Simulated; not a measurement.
**TaAgO3: response to strain**

Start from TaAgO3 (space group R3c, No. 161).

```xyz
10
Lattice="2.7386 1.5811 4.6008 -2.7386 1.5811 4.6008 0.0000 -3.1622 4.6008" Properties=species:S:1:pos:R:3 pbc="T T T"
Ta     0.0000     0.0000     0.0045
Ta     0.0000     0.0000     6.9057
O      0.3716     1.5809     8.0582
O     -1.5549    -0.4686     8.0582
O      1.1833    -1.1122     8.0582
O      1.5553     0.4689     5.7578
O     -0.3716    -1.5814     5.7578
O     -1.1837     1.1125     5.7578
Ag     0.0000     0.0000     3.4562
Ag     0.0000     0.0000    10.3575
```

Cartesian axes are those of the cell as printed.

Strains are applied to the cell and any free atomic positions relax; under biaxial strain the out-of-plane vector relaxes too.

Computed with DFT with PBEsol, PAW potentials and a 420 eV plane-wave cutoff, no spin-orbit coupling.

```tsv
change	volume per atom	band gap	smallest direct gap
base	11.95 Å³	1.77 eV	1.87 eV
biaxial strain −4.36 %, plane normal [001], relaxed out of plane	11.51 Å³	1.48 eV	1.53 eV
biaxial strain +2.98 %, plane normal [001], relaxed out of plane	12.27 Å³	1.84 eV	1.96 eV
isotropic strain −1.71 %	11.35 Å³	1.71 eV	1.83 eV
```

Spin-orbit coupling, missing from the scalar runs, can matter with Ta. Stability against distortions was not tested.
